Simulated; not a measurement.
Take CsPbBr3 in the cubic perovskite structure (space group Pm-3m, No. 221; a = 6.003 Å) as the base. Axes: x, y, z lie along the cube axes.

Structures relaxed with the program, PBE, PAW, cutoff 420 eV, no spin-orbit coupling.

Base:

Simulated powder pattern, Cu Kα1, λ = 1.54056 Å (kinematic, ideal powder, no thermal factors, no anomalous dispersion; the 10 strongest lines at most, above 2 %, up to 2θ = 90°):

```
2θ (°)  I/Imax (%)    hkl
------  ----------  -----
14.75           37  (100)
20.91           87  (110)
29.74          100  (200)
33.35           22  (210)
36.64           43  (211)
42.56           75  (220)
52.78           27  (222)
57.39           24  (321)
70.04           34  (420)
77.90           26  (422)
```

After one change:

Simulated powder pattern, Cu Kα1, λ = 1.54056 Å (kinematic, ideal powder, no thermal factors, no anomalous dispersion; the 10 strongest lines at most, above 2 %, up to 2θ = 90°):

```
2θ (°)  I/Imax (%)
------  ----------
14.67           37
20.43           45
21.18           42
29.59          100
36.23           22
41.56           40
43.12           36
51.84           21
68.52           18
70.77           16
```

Problem. Name the change that was made.
(A) tensor shear ε_yz = −2.76 %
(B) uniaxial strain ε_yy = −1.07 %
(C) strain tensor (xx, yy, zz, yz, xz, xy) = (+0.00, −0.17, −0.50, +0.41, +0.28, −1.19) %
(D) biaxial strain +2.31 %, plane normal [111], relaxed out of plane

Solution. D, biaxial strain +2.31 %, plane normal [111], relaxed out of plane. Its volume per atom is 43.98 Å³ against 43.26 Å³, and its space group is R-3m (No. 166).

Stability against distortions was not tested. Many cubic perovskites are stable only at high temperature; tilts and polar distortions were not tested. This is not the structure that CsPbBr3 has at room temperature and ambient pressure.
